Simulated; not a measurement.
Base system: Ca in the fcc (Cu type) structure (space group Fm-3m, No. 225; a = 5.5685 Å).

The other end (x = 1) is Mg in the fcc (Cu type) structure (space group Fm-3m, No. 225; a model cell, its experimental status unchecked): 22.73 Å³/atom, gap zero; this end may not be an ambient phase.

The values are results of DFT with r2SCAN, PAW potentials and a 500 eV plane-wave cutoff, scalar-relativistic without spin-orbit coupling, not measurements.

For the base:

```
Property            Value
---------------  --------
Band gap             zero
Volume per atom  43.17 Å³
```

Perturbation: Mg replaces 66.7 % of the Ca, ordered in a cell of 3 atoms (starting symmetry P-3m1) and fully relaxed.

Starting cell:

```xyz
3
Lattice="-2.4537 0.0000 -2.4537 2.4537 -2.4537 0.0000 -4.9074 -4.9074 4.9074" Properties=species:S:1:pos:R:3 pbc="T T T"
Mg     0.0000     0.0000     0.0000
Ca    -2.4537    -4.9074     2.4537
Mg    -2.4537    -2.4537     0.0000
```

Question: What happens to the mixing energy, band gap and volume per atom?

Answer: The mixing energy amounts to +0.09 eV/atom (to 0.01 eV only: unlike meshes or grids) (against an end that may be hypothetical); the band gap stays zero; the volume per atom drops by 13.91 Å³ to 29.26 Å³.

Each cell is one ordered arrangement of few atoms, which overstates ordering effects compared with a random alloy. The ordered CaMg2 cell is a hypothetical fcc-derived one: the real compound CaMg2 is a Laves phase (C14), so the positive mixing energy here doesn't mean that Ca and Mg form no compound. No phonon test of stability was made. This is not the structure that Mg has at room temperature and ambient pressure.
